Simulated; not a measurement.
# A computed series for Au: response to strain

Take Au in the fcc (Cu type) structure (space group Fm-3m, No. 225; a = 4.1579 Å; relaxed with 0.1 eV smearing) as the base. Axes: x, y, z lie along the cube axes.

Strains are applied to the cell and any free atomic positions relax; under biaxial strain the out-of-plane vector relaxes too.

Level of theory: DFT with PBE, PAW potentials and a 420 eV plane-wave cutoff, no spin-orbit coupling.

Candidates:
(a) biaxial strain −0.42 %, plane normal [111], relaxed out of plane
(b) biaxial strain +0.83 %, plane normal [111], relaxed out of plane
(c) biaxial strain −2.08 %, plane normal [111], relaxed out of plane
(d) biaxial strain +1.67 %, plane normal [111], relaxed out of plane

### Question
Order them by out-of-plane strain, highest first.

### Answer
(c) biaxial strain −2.08 %, plane normal [111], relaxed out of plane (+3.06 %), (a) biaxial strain −0.42 %, plane normal [111], relaxed out of plane (+0.64 %), (b) biaxial strain +0.83 %, plane normal [111], relaxed out of plane (-1.23 %), (d) biaxial strain +1.67 %, plane normal [111], relaxed out of plane (-2.37 %)

Stability against distortions was not tested.
